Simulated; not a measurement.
(Zn,Cd)Se: Cd3ZnSe4

A 16-atom cell of (Zn,Cd)Se started in the wurtzite structure, site fractions Zn 0.250, Cd 0.750, short-range order -0.11 among the nearest mixed sites of the first mixed sublattice (0 is random, a negative value favours unlike neighbours), space group Pmc2_1 at the end, an ordered arrangement that its symmetry holds.

The mixing enthalpy is taken against the end members in the wurtzite type (which need not be the stable form of ZnSe), relaxed in the same cell and mesh.

Method: PBE (plane waves to 420 eV, PAW). No spin–orbit coupling; PBE gaps are too small against experiment. Its k-point mesh 3×4×4, Fermi–Dirac width 0.01 eV.

| Property | Value |
|---|---|
| volume per atom | 28.05 Å³ |
| Cd–Se bonds (within 1.22 times the sum of covalent radii) | 2.680 Å on average, from 2.670 to 2.691 (24) |
| Se–Zn bonds (within 1.22 times the sum of covalent radii) | 2.498 Å on average, from 2.490 to 2.508 (8) |
| mixing enthalpy per site of the mixed sublattice | 10 meV |
| departure of the mean lattice parameter from Vegard's line | under 0.15 %, inside the noise of the relaxations |
| PBE gap over the mesh and listed points off it | 0.65 eV |

```yaml
crystal:
  lattice:
    - [8.60915, 0.00000, 0.00000]
    - [0.00000, 7.43887, 0.00000]
    - [0.00000, 0.00000, 7.00842]
  atoms:
    - { symbol: Cd, position: [0.01101, 0.33143, 0.00143] }
    - { symbol: Cd, position: [0.48899, 0.33143, 0.00143] }
    - { symbol: Zn, position: [0.25000, 0.83959, 0.99768] }
    - { symbol: Cd, position: [0.75000, 0.83301, 0.99918] }
    - { symbol: Zn, position: [0.25000, 0.16041, 0.49768] }
    - { symbol: Cd, position: [0.75000, 0.16699, 0.49918] }
    - { symbol: Cd, position: [0.48899, 0.66857, 0.50143] }
    - { symbol: Cd, position: [0.01101, 0.66857, 0.50143] }
    - { symbol: Se, position: [0.01503, 0.32523, 0.38403] }
    - { symbol: Se, position: [0.48497, 0.32523, 0.38403] }
    - { symbol: Se, position: [0.25000, 0.85378, 0.35528] }
    - { symbol: Se, position: [0.75000, 0.82576, 0.38093] }
    - { symbol: Se, position: [0.25000, 0.14622, 0.85528] }
    - { symbol: Se, position: [0.75000, 0.17424, 0.88093] }
    - { symbol: Se, position: [0.48497, 0.67477, 0.88403] }
    - { symbol: Se, position: [0.01503, 0.67477, 0.88403] }
```
